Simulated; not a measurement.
**A computed series for Pd: response to strain and stress**

Start from Pd in the fcc (Cu type) structure (space group Fm-3m, No. 225; relaxed with 0.1 eV smearing).

```
Pd
1.0
    0.00000     1.97275     1.97275
    1.97275     0.00000     1.97275
    1.97275     1.97275     0.00000
Pd
1
Direct
  0.00000   0.00000   0.00000
```

Cartesian axes are those of the cell as printed.

Strains are applied to the cell and any free atomic positions relax; under biaxial strain the out-of-plane vector relaxes too; under stress the whole cell relaxes.

Calculations: PBE, no spin-orbit coupling.

Candidates:
(a) uniaxial stress, 1 GPa tension along z
(b) biaxial strain +3.51 %, plane normal [110], relaxed out of plane
(c) strain tensor (xx, yy, zz, yz, xz, xy) = (−1.66, −0.48, +0.43, −0.85, +1.66, −2.21) %

Notes on the quantities. energy relative to the base: free energy F.

**Question.** Order them by energy relative to the base, lowest first.

**Answer.** (a) uniaxial stress, 1 GPa tension along z (+0.6 meV/atom), (c) strain tensor (xx, yy, zz, yz, xz, xy) = (−1.66, −0.48, +0.43, −0.85, +1.66, −2.21) % (+17 meV/atom), (b) biaxial strain +3.51 %, plane normal [110], relaxed out of plane (+29 meV/atom)

A biaxial case was relaxed in a doubled cell and then solved in the primitive one. Stability under load was not tested beyond the relaxation. The final runs are not spin-polarised. Pd lies near a magnetic instability that expansion can trigger; it was not tested.
